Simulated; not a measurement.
```
CELL_PARAMETERS angstrom
      4.22720     0.00000     0.00000
      0.00000     4.22720     0.00000
      0.00000     0.00000     4.22720
ATOMIC_POSITIONS crystal
  Ba 0.00000 0.00000 0.00000
  Zr 0.50000 0.50000 0.50000
  O  0.50000 0.00000 0.50000
  O  0.00000 0.50000 0.50000
  O  0.50000 0.50000 0.00000
```

Levels: band masses from PBE, rigid bands; dielectric response from LDA in a smaller cubic cell, a = 4.147 Å.

Question: How strongly do carriers couple to polar optical modes here, and does a simple weak- or strong-coupling formula give their mobility at 300 K?

Answer: electrons: mass 0.56 mₑ, α = 2.1, intermediate coupling to a stiff mode, where neither simple mobility formula holds; holes: mass 2.1 mₑ, α = 4.0, intermediate coupling to a stiff mode, where neither simple mobility formula holds (ε∞ 4.9, static ε 71, LO 62 meV).

Model: isotropic Fröhlich coupling of one parabolic band to one effective longitudinal optical (LO) phonon, from the dielectric constants and phonon modes at the zone centre, chosen so that α equals the sum over the polar modes. Acoustic, nonpolar, intervalley and impurity scattering are left out, and they lower the mobility further; with several valleys or bands the averaged mass is a rough stand-in. Semilocal functionals tend to overestimate ε∞, which makes α low and the mobility high.
